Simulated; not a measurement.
**How the smallest direct gap on the k points sampled of PbI2 (R-3m, No. 166, 6 atoms in the cell; start mp-569595) moves with the method**

No measured value is used here.

| level (code) | value (eV) | cell (Å³/atom) |
|---|---|---|
| LDA | 1.93 | 39.33 |
| PBEsol | 2.18 | 42.33 |
| r²SCAN | 2.78 | 45.31 |
| r²SCAN+rVV10 | 2.60 | 42.48 |
| dielectric-dependent PBEsol hybrid | 3.05 | 42.33 |
| HSE06 | 2.98 | 42.33 |
| PBE0 | ? | 42.33 |
| r²SCAN0 | ? | 42.33 |

Question: Complete the blanks.

Answer: 
- PBE0, value (eV): 3.62
- r²SCAN0, value (eV): 3.87

Computed values are for a static lattice. Spin–orbit coupling is included only where a level's name says +SOC; with heavier elements it mostly lowers gaps and can invert bands.  Values are at the level's own relaxed cell; dielectric-dependent PBEsol hybrid at the PBEsol cell; HSE06 at the PBEsol cell; PBE0 at the PBEsol cell; r²SCAN0 at the PBEsol cell. Cutoffs and k meshes differ between the levels. The program's density-functional and Hartree–Fock values are scalar-relativistic unless marked +SOC, with PAW data made under PBE.

A start named mp-… is a Materials Project structure, which need not be a measured phase.
